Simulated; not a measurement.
For InSb (model structure, started from the CdTe type, P3₁21, No. 152, 6 atoms in the cell), LDA (plane waves, PAW) gives:

```
Quantity                    Value
-------------------  ------------
lattice parameter a       4.542 Å
lattice parameter c       9.922 Å
bulk modulus             21.5 GPa
cohesive energy      3.36 eV/atom
```

### Question
What does PBEsol (PAW) give for the same quantities?

### Answer

- lattice constant a: 4.589 Å (goes up by 1.0 %)
- lattice parameter c: 10.023 Å (goes up by 1.0 %)
- bulk modulus: 22.5 GPa (grows by 4.7 %)
- cohesive energy: 2.91 eV/atom (decreases by 0.45 eV/atom)

Changes are worked out from the printed values.

Unless a cell is named, each level is at its own relaxed cell (LDA 29.55, PBEsol 30.47 Å³/atom).

Levels without +SOC leave out spin–orbit coupling, which shifts energies and cells of such heavy elements.

Caveats: the bulk modulus is −V dP/dV from two relaxed cells at ±2 % in volume (LDA, PBEsol). The program's density-functional and Hartree–Fock values are scalar-relativistic unless marked +SOC, with PAW data made under PBE.

A model structure was made by putting elements into a prototype or built by hand; it is no filed structure, need not be a known phase, and can be a saddle point held by its symmetry.
